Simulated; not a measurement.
Start of a relaxation of (BeTe)14/(ZnSe)4 zinc blende (110) superlattice on ZnSe:

```xyz
36
Lattice="4.0540 0.0000 0.0000 0.0000 5.7322 0.0000 0.0000 0.0000 35.8133" Properties=species:S:1:pos:R:3 pbc="T T T"
Be     0.0000     0.0000     0.0000
Te     2.0270     1.4330     0.0000
Be     2.0270     2.8661     1.9790
Te     0.0000     4.2991     1.9790
Be     0.0000     0.0000     3.9579
Te     2.0270     1.4330     3.9579
Be     2.0270     2.8661     5.9369
Te     0.0000     4.2991     5.9369
Be     0.0000     0.0000     7.9158
Te     2.0270     1.4330     7.9158
Be     2.0270     2.8661     9.8948
Te     0.0000     4.2991     9.8948
Be     0.0000     0.0000    11.8737
Te     2.0270     1.4330    11.8737
Be     2.0270     2.8661    13.8527
Te     0.0000     4.2991    13.8527
Be     0.0000     0.0000    15.8317
Te     2.0270     1.4330    15.8317
Be     2.0270     2.8661    17.8106
Te     0.0000     4.2991    17.8106
Be     0.0000     0.0000    19.7896
Te     2.0270     1.4330    19.7896
Be     2.0270     2.8661    21.7685
Te     0.0000     4.2991    21.7685
Be     0.0000     0.0000    23.7475
Te     2.0270     1.4330    23.7475
Be     2.0270     2.8661    25.7264
Te     0.0000     4.2991    25.7264
Zn     0.0000     0.0000    27.7294
Se     2.0270     1.4330    27.7294
Zn     2.0270     2.8661    29.7564
Se     0.0000     4.2991    29.7564
Zn     0.0000     0.0000    31.7834
Se     2.0270     1.4330    31.7834
Zn     2.0270     2.8661    33.8104
Se     0.0000     4.2991    33.8104
```

Computed with PBE (plane waves to 420 eV, PAW). No spin–orbit coupling. Its k-point mesh 6×4×1, Fermi–Dirac width 0.01 eV.

Held fixed: cell quantities a, b, angles; free forces relaxed under 0.02 eV/Å.

What does it relax into, and how much energy is released?

The energy falls by 0.489 eV, and the end has space group Pmn2_1, which the start had and the run cannot lower.

```xyz
36
Lattice="4.0540 0.0000 0.0000 0.0000 5.7322 0.0000 0.0000 0.0000 35.9468" Properties=species:S:1:pos:R:3 pbc="T T T"
Be     0.0000    -0.0455    -0.0754
Te     2.0270     1.3658     0.0114
Be     2.0270     2.8204     1.9778
Te     0.0000     4.2392     1.9395
Be     0.0000    -0.0497     3.9395
Te     2.0270     1.3723     3.9601
Be     2.0270     2.8158     5.9469
Te     0.0000     4.2380     5.9362
Be     0.0000    -0.0511     7.9302
Te     2.0270     1.3713     7.9359
Be     2.0270     2.8151     9.9259
Te     0.0000     4.2374     9.9226
Be     0.0000    -0.0511    11.9143
Te     2.0270     1.3712    11.9168
Be     2.0270     2.8149    13.9081
Te     0.0000     4.2373    13.9056
Be     0.0000    -0.0510    15.8964
Te     2.0270     1.3713    15.8998
Be     2.0270     2.8150    17.8922
Te     0.0000     4.2374    17.8865
Be     0.0000    -0.0502    19.8755
Te     2.0270     1.3719    19.8862
Be     2.0270     2.8164    21.8828
Te     0.0000     4.2384    21.8623
Be     0.0000    -0.0457    23.8446
Te     2.0270     1.3731    23.8829
Be     2.0270     2.8206    25.8977
Te     0.0000     4.2319    25.8109
Zn     0.0000     0.1752    27.8647
Se     2.0270     1.6299    27.7935
Zn     2.0270     3.0699    29.8310
Se     0.0000     4.5020    29.9084
Zn     0.0000     0.2038    31.9382
Se     2.0270     1.6360    31.8608
Zn     2.0270     3.0412    33.9045
Se     0.0000     4.4960    33.9757
```
